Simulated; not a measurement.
Start from BaTiO₃ (space group P4mm, No. 99; a = 3.9555 Å, c = 4.0461 Å). Axes: x, y, z lie along a, b, c of the conventional cell.

Levels (PAW, earlier PAW set): PBEsol (420 eV, spin-orbit coupling left out); HSE06 (420 eV, without spin-orbit coupling).

Its gap is 1.85 eV with PBEsol and 3.34 eV with HSE06.

Now apply this change: strain tensor (xx, yy, zz, yz, xz, xy) = (+0.23, −0.63, +1.02, +1.33, +0.32, −1.00) %; the atoms relax in the strained cell.

With PBEsol the gap becomes 2.01 eV.

**Question.** If the HSE06 correction stayed the same, what would the HSE06 gap be, and what does the HSE06 run give?

**Answer.** A rigid correction of +1.49 eV gives 3.50 eV. The HSE06 run gives 3.51 eV, so the two effects roughly add.

Single points use the geometry relaxed with PBEsol. HSE06 was sampled on its mesh, a few special points and the semilocal edge points, so its gap is an upper bound. No phonon test of stability was made. The final runs are not spin-polarised.
